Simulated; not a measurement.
Input:

```
TiB2
1.0
    3.07773     0.00000     0.00000
   -1.53886     2.61313     0.00000
    0.00000     0.00000     3.18507
Ti B
1 2
Direct
  0.00000   0.00000   0.00000
  0.66703   0.33406   0.50000
  0.33297   0.66594   0.50000
```

No spin polarisation.

Level of theory: PBEsol/PAW, spin-orbit coupling left out. Γ-centred 13×13×10 mesh, Fermi–Dirac width 0.05 eV.

Q: Estimate the pressure (mean of the normal stresses, compression positive).

A: -5.4 GPa.

Q: Predict the space group.

A: Cmmm (No. 65).

Q: What band gap does the calculation give?

A: Zero.

A case with no gap was solved on a k-mesh chosen for an insulator, which is coarse for it. The cells carry an imposed strain or load. No phonon test of stability was made. All final runs are without spin polarisation. The cell was made from TiB$_{2}$ (space group P6/mmm, No. 191) by this change: uniaxial strain ε_xx = +2.00 %.
